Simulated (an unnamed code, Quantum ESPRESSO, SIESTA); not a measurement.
**FeAl (P1, 2 atoms in the cell) computed with different codes at matched settings**

Self-consistent single point.

```xyz
2
Lattice="2.9100 0.0000 0.0000 0.0000 2.9100 0.0000 0.0000 0.0000 2.9100" Properties=species:S:1:pos:R:3 pbc="T T T"
Al     1.4655     1.4481     1.4612
Fe    -0.0105     0.0069    -0.0062
```

Shared settings, as the unnamed code writes them: kpoints.mp_grid.grid = 6 6 6; scf.occupations.method = fermi_dirac; scf.occupations.width = 0.1 eV. Potentials and cutoffs stand in the table.

```
code                                                                                                                                model  pressure (GPa)  largest force (eV/Å)       cutoff
----------------  -----------------------------------------------------------------------------------------------------------------------  --------------  --------------------  -----------
unnamed                                                                                                                    PBE, PAW files           -6.82                 0.193       420 eV
SIESTA            GGA PBE, numerical atomic orbitals DZP, PseudoDojo PBE standard norm-conserving potentials (rewritten from UPF to PSML)           -8.25                 0.200  grid 300 Ry
Quantum ESPRESSO                                                                           PBE, GBRV 1.5 ultrasoft (PBE) pseudopotentials           -6.74                 0.195        50 Ry
```

Spin polarisation is off in all three runs. PBE makes ordered FeAl ferromagnetic, so these pressures and forces belong to the non-magnetic state, not to PBE's ground state.

The spread over the programs that give each value: pressure within 1.51 GPa; largest force within 0.007 eV/Å.

SIESTA uses small atom-centred bases, whose incompleteness enters pressures, forces and empty levels differently from a plane-wave cutoff. The unnamed code's pressure is given at a fixed set of plane waves, as the other plane-wave codes print theirs; with its correction for the finite basis it is -6.72 GPa. In the pressure, SIESTA (by 1.46) lies more than 1 GPa from the median of the plane-wave programs.

On the base mesh (10 10 10) the same programs gave: the unnamed code pressure -6.74 GPa; Quantum ESPRESSO pressure -6.67 GPa; SIESTA pressure -8.21 GPa.

The starting cell has typed, rounded lattice constants, without a prior relaxation at this level. Its atoms were displaced at random from the sites of space group no. 221.

Left out of this page: ABINIT (with a known weakness of the program); GPAW (unsound by tests on forces, stress, charge or solver warnings); CP2K (on another mesh); Elk and FLEUR (not drawn, or without a comparable value).

Keys are those of the unnamed code.
